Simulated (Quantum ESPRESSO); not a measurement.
**Quantum ESPRESSO run on MgSi (Cm, 12 atoms in the cell): self-consistent single point**

Method of the run: PBEsol, GBRV 1.5 ultrasoft (PBESOL) pseudopotentials (plane waves; Quantum ESPRESSO 7.5).

This input was run:

```fortran
&control
   calculation = 'scf'
   outdir = './tmp'
   pseudo_dir = './'
   tprnfor = .true.
   tstress = .true.
/
&system
   ibrav = 0
   nat = 12
   ntyp = 2
   ecutwfc = 40
   ecutrho = 200
   occupations = 'smearing'
   smearing = 'gauss'
   degauss = 0.0099958
/
&electrons
   conv_thr = 1.0d-10
/
ATOMIC_SPECIES
Mg    24.3050  mg_pbesol_v1.4.uspp.F.UPF
Si    28.0850  si_pbesol_v1.uspp.F.UPF
CELL_PARAMETERS angstrom
   5.63085400    -1.94351400     0.00000000
   5.63085400     1.94351400     0.00000000
  -0.35676700     0.00000000     9.84309700
ATOMIC_POSITIONS bohr
Mg   11.67700119    0.00000000    3.07582127
Mg    8.47194358    0.00000000   15.48978085
Mg    1.68251453    0.00000000   12.44186072
Mg   18.57160990    0.00000000    6.32202548
Mg   14.70621255    0.00000000   16.32793098
Mg    5.54284949    0.00000000    2.14113320
Si    3.20345240    0.00000000    6.43679215
Si   17.18938766    0.00000000   11.79976257
Si   19.16533733    0.00000000    1.02080957
Si    0.99929625    0.00000000   17.51707741
Si    8.89584302    0.00000000   10.08291264
Si   13.52221600    0.00000000    8.95031252
K_POINTS automatic
5 5 2  0 0 0
```

Output (repeated stretches shortened):

```
     Message from routine setup:
     using ibrav=0 with symmetry is DISCOURAGED, use correct ibrav instead
     G-vector sticks info
     --------------------
     sticks:   dense  smooth     PW     G-vecs:    dense   smooth      PW
     Sum        1251     989    307                69493    49681    8535

     bravais-lattice index     =            0
     lattice parameter (alat)  =      11.2568  a.u.
     unit-cell volume          =    1453.8523 (a.u.)^3
     number of atoms/cell      =           12
     number of atomic types    =            2
     number of electrons       =        84.00
     number of Kohn-Sham states=           50
     kinetic-energy cutoff     =      40.0000  Ry
     charge density cutoff     =     200.0000  Ry
     scf convergence threshold =      1.0E-10
     mixing beta               =       0.7000
     number of iterations used =            8  plain     mixing
     Exchange-correlation= SLA  PW   PSX  PSC
                           (   1   4  10   8   0   0   0)

     crystal axes: (cart. coord. in units of alat)
               a(1) = (   0.945278  -0.326267   0.000000 )
               a(2) = (   0.945278   0.326267   0.000000 )
               a(3) = (  -0.059892   0.000000   1.652407 )

     reciprocal axes: (cart. coord. in units 2 pi/alat)
               b(1) = (  0.528945 -1.532488  0.019172 )
               b(2) = (  0.528945  1.532488  0.019172 )
               b(3) = ( -0.000000  0.000000  0.605178 )

     ./mg_pbesol_v1.4.uspp.F.UPF
     Pseudo is Ultrasoft, Zval = 10.0
     Using radial grid of  821 points,  7 beta functions with:
     Q(r) pseudized with  8 coefficients,  rinner =    1.200   1.200   1.200
                                                       1.200   1.200

     ./si_pbesol_v1.uspp.F.UPF
     Pseudo is Ultrasoft + core correction, Zval =  4.0
     Using radial grid of  899 points,  6 beta functions with:
     Q(r) pseudized with  8 coefficients,  rinner =    0.900   0.900   0.900
                                                       0.900   0.900

     atomic species   valence    mass     pseudopotential
     Mg               10.00    24.30500     Mg( 1.00)
     Si                4.00    28.08500     Si( 1.00)

      2 Sym. Ops. (no inversion) found

   Cartesian axes

     site n.     atom                  positions (alat units)
         1        Mg     tau(   1) = (   1.0373316   0.0000000   0.2732420  )
         2        Mg     tau(   2) = (   0.7526089   0.0000000   1.3760416  )
         3        Mg     tau(   3) = (   0.1494669   0.0000000   1.1052783  )
         4        Mg     tau(   4) = (   1.6498173   0.0000000   0.5616200  )
         5        Mg     tau(   5) = (   1.3064330   0.0000000   1.4504991  )
         6        Mg     tau(   6) = (   0.4924015   0.0000000   0.1902085  )
         7        Si     tau(   7) = (   0.2845801   0.0000000   0.5718153  )
         8        Si     tau(   8) = (   1.5270269   0.0000000   1.0482372  )
         9        Si     tau(   9) = (   1.7025613   0.0000000   0.0906841  )
        10        Si     tau(  10) = (   0.0887729   0.0000000   1.5561374  )
        11        Si     tau(  11) = (   0.7902662   0.0000000   0.8957201  )
        12        Si     tau(  12) = (   1.2012521   0.0000000   0.7951050  )

     number of k points=    18  Gaussian smearing, width (Ry)=  0.0100
                       cart. coord. in units 2pi/alat
        k(    1) = (   0.0000000   0.0000000   0.0000000), wk =   0.0400000
        k(    2) = (   0.0000000   0.0000000  -0.3025890), wk =   0.0400000
        k(    3) = (   0.1057890   0.3064977   0.0038344), wk =   0.1600000
   [... 15 lines left out ...]

     Dense  grid:    69493 G-vectors     FFT dimensions: (  54,  54,  90)

     Smooth grid:    49681 G-vectors     FFT dimensions: (  45,  45,  75)

     Initial potential from superposition of free atoms

     starting charge      82.1947, renormalised to      84.0000

     Self-consistent Calculation

     iteration #  1     ecut=    40.00 Ry     beta= 0.70
     Davidson diagonalization with overlap
     ethr =  1.00E-02,  avg # of iterations =  5.4

     total energy              =    -807.53034931 Ry
     estimated scf accuracy    <       1.23467710 Ry

     iteration #  2     ecut=    40.00 Ry     beta= 0.70
     Davidson diagonalization with overlap
     ethr =  1.47E-03,  avg # of iterations =  4.3

     total energy              =    -806.56158201 Ry
     estimated scf accuracy    <       7.82340638 Ry

     iteration #  3     ecut=    40.00 Ry     beta= 0.70
     Davidson diagonalization with overlap
     ethr =  1.47E-03,  avg # of iterations =  5.4

     total energy              =    -807.69857894 Ry
     estimated scf accuracy    <       3.72132110 Ry

   [... 11 blocks of this kind left out ...]

     iteration # 15     ecut=    40.00 Ry     beta= 0.70
     Davidson diagonalization with overlap
     ethr =  1.05E-12,  avg # of iterations =  2.9

     total energy              =    -808.04021886 Ry
     estimated scf accuracy    <          1.4E-10 Ry

     iteration # 16     ecut=    40.00 Ry     beta= 0.70
     Davidson diagonalization with overlap
     ethr =  1.62E-13,  avg # of iterations =  2.0

     End of self-consistent calculation

          k = 0.0000 0.0000 0.0000 (  6233 PWs)   bands (ev):

   -68.3367 -68.2495 -68.2291 -68.1549 -67.7982 -67.6811 -35.2999 -35.2960
   -35.2899 -35.2177 -35.2177 -35.2070 -35.1953 -35.1891 -35.1888 -35.1285
   -35.1155 -35.1077 -34.7835 -34.7716 -34.7540 -34.6707 -34.6474 -34.6444
    -4.0624  -2.8275  -1.8405   0.3349   0.9848   1.4998   2.4976   2.8864
     3.5274   4.4217   4.7636   5.2262   5.6589   5.9596   6.5609   6.9305
     7.2919   7.9747   8.1779   8.4989   8.6715   9.1219   9.6007   9.6521
    10.4860  10.5291

          k = 0.0000 0.0000-0.3026 (  6238 PWs)   bands (ev):

   -68.3367 -68.2495 -68.2291 -68.1549 -67.7982 -67.6811 -35.2999 -35.2960
   -35.2899 -35.2177 -35.2177 -35.2070 -35.1953 -35.1891 -35.1888 -35.1285
   -35.1155 -35.1077 -34.7835 -34.7716 -34.7540 -34.6707 -34.6474 -34.6444
    -4.0225  -3.0110  -1.5882   0.3863   0.9715   1.2469   2.1415   2.8778
     4.0369   4.6802   5.2287   5.3286   5.4902   5.6714   6.2533   6.5282
     7.5471   7.8655   7.8881   8.4030   8.9028   9.3704   9.4053  10.1753
    10.3809  11.0971

   [... 16 blocks of this kind left out ...]

     the Fermi energy is     7.6755 ev

!    total energy              =    -808.04021886 Ry
     estimated scf accuracy    <          3.4E-11 Ry
     smearing contrib. (-TS)   =      -0.00235583 Ry
     internal energy E=F+TS    =    -808.03786304 Ry

     The total energy is F=E-TS. E is the sum of the following terms:
     one-electron contribution =    -636.95561717 Ry
     hartree contribution      =     321.49551466 Ry
     xc contribution           =    -125.62212885 Ry
     ewald contribution        =    -366.95563167 Ry

     convergence has been achieved in  16 iterations

     Forces acting on atoms (cartesian axes, Ry/au):

     atom    1 type  1   force =    -0.00199691    0.00000000    0.00304585
     atom    2 type  1   force =    -0.00075520    0.00000000   -0.00211812
     atom    3 type  1   force =     0.00066494    0.00000000   -0.00266979
     atom    4 type  1   force =    -0.00024387    0.00000000    0.00131262
     atom    5 type  1   force =     0.00298645    0.00000000   -0.00392247
     atom    6 type  1   force =    -0.00027640    0.00000000    0.00081529
     atom    7 type  2   force =    -0.00262253    0.00000000   -0.00103578
     atom    8 type  2   force =    -0.00279052    0.00000000    0.00339609
     atom    9 type  2   force =    -0.00197549    0.00000000    0.00248500
     atom   10 type  2   force =     0.00341760    0.00000000   -0.00065475
     atom   11 type  2   force =     0.00375812    0.00000000    0.00132859
     atom   12 type  2   force =    -0.00016619    0.00000000   -0.00198253

     Total force =     0.011046     Total SCF correction =     0.000022

          total   stress  (Ry/bohr**3)                   (kbar)     P=       26.13
   0.00013527   0.00000000  -0.00001785           19.90        0.00       -2.63
   0.00000000   0.00020849   0.00000000            0.00       30.67        0.00
  -0.00001785   0.00000000   0.00018915           -2.63        0.00       27.83

   JOB DONE.
```

The run converged in 16 iterations.

The starting cell comes from a database of computed structures (which also holds hypothetical and non-ambient phases and stackings), without a prior relaxation at this level. Its lattice was rescaled by a random factor within 2.5 % of one.

Cost on one core of a shared machine: roughly 4 min.
